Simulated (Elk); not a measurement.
# Input and output of a self-consistent single point for FeAl (P1, 2 atoms in the cell) (Elk)

Method: Elk 10.2.4 with PBE, all-electron FP-LAPW, Elk's shipped species files, APW+lo basis with extra local orbitals.

Input:

```
tasks
  0

xctype
  20

rgkmax
  8.0

gmaxvr
  16.0

nxlo
  2

lorbcnd
  .true.

lmaxi
  2

stype
  0

swidth
  0.00499791

maxscl
  100

scale
  1.889726125

avec
    2.9100000000    0.0000000000    0.0000000000
    0.0000000000    2.9100000000    0.0000000000
    0.0000000000    0.0000000000    2.9100000000

atoms
  2
  'Al.in'
  1
  0.4922900000  0.5006810000  0.5052760000    0.0 0.0 0.0
  'Fe.in'
  1
  0.0077100000  -0.0006810000  -0.0052760000    0.0 0.0 0.0

ngridk
  10 10 10
```

The program printed (abridged):

```
│ Elk code version 10.2.4 │

All units are atomic (Hartree, Bohr, etc.)

│ Ground-state run starting from atomic densities │

Lattice vectors :
   5.499103024       0.000000000       0.000000000
   0.000000000       5.499103024       0.000000000
   0.000000000       0.000000000       5.499103024

Unit cell volume      :    166.2936127
Brillouin zone volume :    1.491640054

Muffin-tin inner radius fraction :   0.1000000000E-01

Nuclei treated as point charges

Species :    1 (Al)
 parameters loaded from : Al.in
 name : aluminium
 nuclear charge    :   -13.00000000
 electronic charge :    13.00000000
 atomic mass :    49184.33492
 muffin-tin radius :    2.200000000
 number of radial points in muffin-tin :    397
 atomic positions (lattice), magnetic fields (Cartesian) :
   1 :   0.00000000  0.00000000  0.00000000    0.00000000  0.00000000  0.00000000

Species :    2 (Fe)
 parameters loaded from : Fe.in
 name : iron
 nuclear charge    :   -26.00000000
 electronic charge :    26.00000000
 atomic mass :    101799.2074
 muffin-tin radius :    2.400000000
 number of radial points in muffin-tin :    497
 atomic positions (lattice), magnetic fields (Cartesian) :
   1 :   0.51542000  0.49863800  0.48944800    0.00000000  0.00000000  0.00000000

Total number of atoms per unit cell :    2

Spin treatment :
 spin-unpolarised

Number of Bravais lattice symmetries :   48
Number of crystal symmetries         :    1
Crystal has no inversion symmetry
Complex Hermitian eigensolver will be used

k-point grid :     10    10    10
k-point offset :    0.000000000       0.000000000       0.000000000
k-point set is reduced with full crystal symmetry group
Total number of k-points :     1000

Muffin-tin radius times maximum |G+k| :    8.000000000
 using average radius
Maximum |G+k| for APW functions       :    3.478260870
Maximum (1/2)|G+k|²                   :    6.049149338
Maximum |G| for potential and density :    16.00000000
 potential will be trimmed for |G| > 2 gkmax
Constant for pseudocharge density :   10
Radial integration step length :    4

G-vector grid sizes :     30    30    30
Number of G-vectors :    11513

Maximum angular momentum used for
 APW functions                      :    8
 outer part of muffin-tin           :    6
 inner part of muffin-tin           :    2

Total nuclear charge    :   -39.00000000
Total core charge       :    14.00000000
Total valence charge    :    25.00000000
Total excess charge     :    0.000000000
Total electronic charge :    39.00000000

Effective Wigner radius, rₛ :    1.005944724

Number of empty states         :    8
Total number of valence states :   21
Total number of core states    :   14

Conduction state local-orbitals added automatically
Total number of local-orbitals :  151

Exchange-correlation functional :     20     0     0
 Perdew-Burke-Ernzerhof, Phys. Rev. Lett. 77, 3865 (1996)
 gradient requirement :    1
 generalised gradient approximation (GGA)

Smearing type :    0
 Gaussian
Smearing width :   0.4997910000E-02
Effective electronic temperature (K) :    1578.215154

Mixing type :    3
 Broyden mixing, J. Phys. A: Math. Gen. 17, L317 (1984)

Kohn-Sham potential initialised from atomic data

│ Self-consistent loop started │
│ Loop number : 1 │
 total energy                :     -1521.16099805
│ Loop number : 2 │
 total energy                :     -1520.96394741
RMS change in Kohn-Sham potential (target) :   0.5638042023     (  0.1000000000E-05)
Absolute change in total energy (target)   :   0.1970506372     (  0.1000000000E-03)
│ Loop number : 3 │
 total energy                :     -1521.75534804
RMS change in Kohn-Sham potential (target) :   0.5540551631     (  0.1000000000E-05)
Absolute change in total energy (target)   :   0.7421379757     (  0.1000000000E-03)
│ Loop number : 4 │
 total energy                :     -1519.30464873
RMS change in Kohn-Sham potential (target) :   0.3342080015     (  0.1000000000E-05)
Absolute change in total energy (target)   :    2.265164820     (  0.1000000000E-03)
│ Loop number : 5 │
 total energy                :     -1517.38849673
RMS change in Kohn-Sham potential (target) :   0.1342860160     (  0.1000000000E-05)
Absolute change in total energy (target)   :    2.482443203     (  0.1000000000E-03)
│ Loop number : 6 │
 total energy                :     -1516.31505409
RMS change in Kohn-Sham potential (target) :   0.4072028504E-01 (  0.1000000000E-05)
Absolute change in total energy (target)   :    1.694053439     (  0.1000000000E-03)
│ Loop number : 7 │
 total energy                :     -1515.82037792
RMS change in Kohn-Sham potential (target) :   0.2856127259E-02 (  0.1000000000E-05)
Absolute change in total energy (target)   :   0.9181895326     (  0.1000000000E-03)
│ Loop number : 8 │
 total energy                :     -1515.76132975
RMS change in Kohn-Sham potential (target) :   0.1139109239E-02 (  0.1000000000E-05)
Absolute change in total energy (target)   :   0.2885955506     (  0.1000000000E-03)
│ Loop number : 9 │
 total energy                :     -1515.75253422
RMS change in Kohn-Sham potential (target) :   0.4629014917E-03 (  0.1000000000E-05)
Absolute change in total energy (target)   :   0.8094441802E-01 (  0.1000000000E-03)
│ Loop number : 10 │
 total energy                :     -1515.73080788
RMS change in Kohn-Sham potential (target) :   0.3150861620E-03 (  0.1000000000E-05)
Absolute change in total energy (target)   :   0.4196244399E-01 (  0.1000000000E-03)
│ Loop number : 11 │
 total energy                :     -1515.73973971
RMS change in Kohn-Sham potential (target) :   0.3096141038E-04 (  0.1000000000E-05)
Absolute change in total energy (target)   :   0.1558780262E-02 (  0.1000000000E-03)
│ Loop number : 12 │
 total energy                :     -1515.74044787
RMS change in Kohn-Sham potential (target) :   0.5727485018E-05 (  0.1000000000E-05)
Absolute change in total energy (target)   :   0.3184619377E-03 (  0.1000000000E-03)
│ Loop number : 13 │
 total energy                :     -1515.74063544
RMS change in Kohn-Sham potential (target) :   0.4012730561E-05 (  0.1000000000E-05)
Absolute change in total energy (target)   :   0.2671804655E-03 (  0.1000000000E-03)
│ Loop number : 14 │
 total energy                :     -1515.74056933
RMS change in Kohn-Sham potential (target) :   0.2346939411E-05 (  0.1000000000E-05)
Absolute change in total energy (target)   :   0.6855993888E-06 (  0.1000000000E-03)
│ Loop number : 15 │
 total energy                :     -1515.74049998
RMS change in Kohn-Sham potential (target) :   0.3411893050E-06 (  0.1000000000E-05)
Absolute change in total energy (target)   :   0.6917621909E-04 (  0.1000000000E-03)
Convergence targets achieved

│ Loop number : 16 │

Energies :
 Fermi                       :     0.317625151532
 sum of eigenvalues          :     -864.369878000
 electron kinetic            :      1533.12188840
 core electron kinetic       :      1330.67602730
 Coulomb                     :     -2974.15960394
 Coulomb potential           :     -2300.73822526
 nuclear-nuclear             :     -210.769025990
 electron-nuclear            :     -3226.04293064
 Hartree                     :      462.652352689
 Madelung                    :     -1823.79049131
 xc potential                :     -96.7535411374
 exchange                    :     -72.9922318796
 correlation                 :     -1.71054537954
 total energy                :     -1515.74049280

Density of states at Fermi energy :    80.26668939
 (states/Hartree/unit cell)

Estimated indirect band gap :   0.9759580066E-03
 from k-point    857 to k-point    902
Estimated direct band gap   :   0.3981975350E-02
 at k-point    902

Charges :
 core                        :    14.00000000
 valence                     :    25.00000000
 interstitial                :    2.329558439
 muffin-tins (core leakage)
  species :    1 (Al)
   atom    1                 :    11.37947725     (  0.4814332290E-03)
  species :    2 (Fe)
   atom    1                 :    25.29096431     (  0.1296740493E-11)
 total in muffin-tins        :    36.67044156
 total calculated charge     :    38.98789582
 total charge                :    39.00000000
 error                       :   0.1210417702E-01

│ Self-consistent loop stopped │
```

The run converged in 16 iterations. The count includes the last loop, which Elk runs after its targets are met.

The starting cell has typed, rounded lattice constants, without a prior relaxation at this level. Its atoms were displaced at random from the sites of space group no. 221. Spin polarisation is off. Values depend on the basis (sphere radii, cutoffs, local orbitals), which need not be converged. The log's line on a gap gives a spacing of levels on this mesh, which the program prints for metals too.

Cost on one core of a shared machine: roughly 9 min.
